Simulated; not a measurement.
A 31-atom cell of Cu vacancy + Ge on the Cu site in fcc Cu, charge 0, off equilibrium (a step of a relaxation). These are PBE, PAW (plane waves to 420 eV) values and carry that method's errors. 6×6×6 shifted k-points, no spin polarisation. The relaxation began from host sites. No random moves were made, so the site's symmetry is held.

```
31
Lattice="7.260 0.000 0.000 0.000 7.260 0.000 0.000 0.000 7.260" Properties=species:S:1:pos:R:3 pbc="T T T"
Ge     0.000     1.815     1.815
Cu     1.815     0.000     1.815
Cu     1.815     1.815     0.000
Cu     0.000     0.000     3.630
Cu     0.000     1.815     5.445
Cu     1.815     0.000     5.445
Cu     1.815     1.815     3.630
Cu     0.000     3.630     0.000
Cu     0.000     5.445     1.815
Cu     1.815     3.630     1.815
Cu     1.815     5.445     0.000
Cu     0.000     3.630     3.630
Cu     0.000     5.445     5.445
Cu     1.815     3.630     5.445
Cu     1.815     5.445     3.630
Cu     3.630     0.000     0.000
Cu     3.630     1.815     1.815
Cu     5.445     0.000     1.815
Cu     5.445     1.815     0.000
Cu     3.630     0.000     3.630
Cu     3.630     1.815     5.445
Cu     5.445     0.000     5.445
Cu     5.445     1.815     3.630
Cu     3.630     3.630     0.000
Cu     3.630     5.445     1.815
Cu     5.445     3.630     1.815
Cu     5.445     5.445     0.000
Cu     3.630     3.630     3.630
Cu     3.630     5.445     5.445
Cu     5.445     3.630     5.445
Cu     5.445     5.445     3.630
```

Which atoms (counted from 1) feel the largest forces, and how much energy is released by the end of this relaxation?


```json
[
 {"atom": "Ge1", "Fx": "0.00", "Fy": "-0.31", "Fz": "-0.31", "size (eV/Å)": "0.44"},
 {"atom": "Cu7", "Fx": "0.14", "Fy": "0.00", "Fz": "0.18", "size (eV/Å)": "0.23"},
 {"atom": "Cu10", "Fx": "0.14", "Fy": "0.18", "Fz": "0.00", "size (eV/Å)": "0.23"},
 {"atom": "Cu23", "Fx": "-0.14", "Fy": "0.00", "Fz": "0.18", "size (eV/Å)": "0.23"},
 {"atom": "Cu26", "Fx": "-0.14", "Fy": "0.18", "Fz": "0.00", "size (eV/Å)": "0.23"}
]
```
Relaxation lowers the energy by 0.059 eV.
